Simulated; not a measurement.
## What x(As) = 0.5, 8 atoms, Pmn2_1 does to BN

Take BN in the zinc blende structure (space group F-43m, No. 216; a = 3.606 Å) as the base.

The other end (x = 1) is BAs in the zinc blende structure (space group F-43m, No. 216): 13.55 Å³/atom, gap 1.08 eV.

One thing is altered: a fraction x = 0.5 of the N sites is given to As, ordered in a cell of 8 atoms (starting symmetry Pmn2_1) and fully relaxed.

Calculations: PBEsol (plane waves to 420 eV, PAW, no SOC). k-mesh 11×6×8 (Γ-centred); smearing 0.05 eV (Fermi–Dirac), for the changed cell.

The volume per atom increases by 3.46 Å³, from 5.86 Å³ to 9.32 Å³ and the shortest interatomic distance rises by 0.4 pm to 156.5 pm. The band gap becomes zero (base: 4.30 eV) and the mixing energy is +0.53 eV/atom (to 0.01 eV only: unlike meshes or grids). The deviation of the volume from the linear (Vegard-type) interpolation amounts to -3.9 % and the mean first-shell distances is N–B 1.667 Å (end compound 1.561 Å), As–B 2.014 Å (end compound 2.065 Å).

Final structure:

```
CELL_PARAMETERS angstrom
      2.98582     0.00000     0.00000
      0.00000     6.04334     0.00000
      0.00000     0.00000     4.13341
ATOMIC_POSITIONS crystal
  As 0.50000 0.86487 0.24979
  As 0.00000 0.13513 0.74979
  N  0.50000 0.40546 0.26452
  N  0.00000 0.59454 0.76452
  B  0.00000 0.82233 0.94470
  B  0.50000 0.17767 0.44470
  B  0.00000 0.41124 0.04099
  B  0.50000 0.58876 0.54099
```

These are small ordered cells, not random alloys; other orderings at the same x differ. Relaxations can't break the symmetry they start with, and stability was not tested. Whether a small gap is open or closed can change with the level of theory.

The program is a code for electronic structure.
